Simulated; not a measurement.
**GaSe: thickness series**

Base system: GaSe in the beta-GaS type structure (space group P6_3/mmc, No. 194; a = 3.753 Å, c = 16.118 Å; layered, stacked along the Cartesian z axis).

Free-standing slabs (4 atom(s) a layer) normal to the stacking axis with 15 Å of vacuum; in-plane cell relaxed.

Computed with DFT with r2SCAN+rVV10, PAW potentials and a 500 eV plane-wave cutoff, no SOC, earlier PAW set.

Computed cases, in order: 1 layer; 2 layers; 3 layers; 4 layers.

Task: Between which two neighbouring cases does the gap turn between direct and indirect?

Result: Between 3 layers (1.86 eV, indirect, K–Γ (90 % along) → Γ) and 4 layers (1.73 eV, direct at Γ). The whole series: 1 layer: 2.59 eV, indirect, K–Γ (79 % along) → Γ; 2 layers: 2.09 eV, indirect, Γ–M (12 % along) → Γ; 3 layers: 1.86 eV, indirect, K–Γ (90 % along) → Γ; 4 layers: 1.73 eV, direct at Γ.

The valence-band top of few-layer GaSe is very flat around Γ, and its maximum moves towards Γ as layers are added. The thickness at which the gap turns direct therefore rests on very small energy differences and can shift with finer k-point sampling or another functional. No phonon test of stability was made. k-point labels follow each cell's own Brillouin zone.
